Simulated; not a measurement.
Consider the following.

End structure of F on the unreconstructed (001) surface of TiAl3 (top plane 2 Al), one in a 1x1 cell, started at the site 'bridge Al-Al (span 2.7 Å)':

```yaml
crystal:
  lattice:
    - [3.84619, 0.00000, 0.00000]
    - [0.00000, 3.84619, 0.00000]
    - [0.00000, 0.00000, 28.00000]
  atoms:
    - { symbol: Al, position: [0.50000, 0.00000, 0.34996] }
    - { symbol: Al, position: [0.00000, 0.50000, 0.34996] }
    - { symbol: Al, position: [0.00000, 0.00000, 0.42513] }
    - { symbol: Ti, position: [0.50000, 0.50000, 0.42282] }
    - { symbol: Al, position: [0.99940, 0.49900, 0.50017] }
    - { symbol: Al, position: [0.49900, 0.99940, 0.50017] }
    - { symbol: Al, position: [0.49043, 0.49043, 0.57630] }
    - { symbol: Ti, position: [0.99580, 0.99580, 0.57753] }
    - { symbol: Al, position: [0.48830, 0.99082, 0.64968] }
    - { symbol: Al, position: [0.99082, 0.48830, 0.64968] }
    - { symbol: F, position: [0.25136, 0.25136, 0.69816] }
```

Model: 11-atom slab, 8.4 Å thick at the start under the adsorbate (thin: gaps and levels are the slab's own), 8x8x1 mesh, Fermi-Dirac 0.1 eV, dipole correction, 4 atoms held, the rest relaxed; held to the start's symmetry, so lower structures may exist; no spin, no spin-orbit, no U, no dispersion correction.

Negative values mean binding.

**Question.** Estimate the change of the work function that PBE returns for this input.

**Answer.** 0.34 eV

**Question.** Give the adsorption energy against ½ F2(g) at the level PBE.

**Answer.** -4.03 eV

**Question.** Give the shift of the top vacuum level, measured from the bottom one, that adsorption causes relative to the clean slab at the level PBE.

**Answer.** 0.36 eV
